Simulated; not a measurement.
Given:

```yaml
crystal:
  lattice:
    - [3.32364, -0.01062, -0.01095]
    - [-1.67101, 2.89860, -0.00358]
    - [-0.01711, -0.01634, 5.15024]
  atoms:
    - { symbol: Sc, position: [0.33584, 0.66823, 0.75003] }
    - { symbol: Sc, position: [0.66416, 0.33177, 0.24997] }
```

No spin polarisation.

Computed with PBE/PAW, no spin-orbit coupling, earlier PAW set. k-mesh 20×20×11 (Γ-centred); smearing 0.1 eV (Fermi–Dirac).

**Question.** Predict the band gap, space group and stress.

**Answer.** Band gap: zero
Space group: P-1 (No. 2)
Stress (xx, yy, zz, yz, xz, xy; compression positive): (-0.2, -0.5, 0.4, 0.2, 0.2, 0.2) GPa

The cells carry an imposed strain or load. Whether these cells are dynamically stable was not tested. The final runs are not spin-polarised. The cell was made from Sc in the hcp (Mg type) structure (space group P6_3/mmc, No. 194) by this change: strain tensor (xx, yy, zz, yz, xz, xy) = (+0.17, +0.69, −0.69, −0.32, −0.33, −0.32) %.
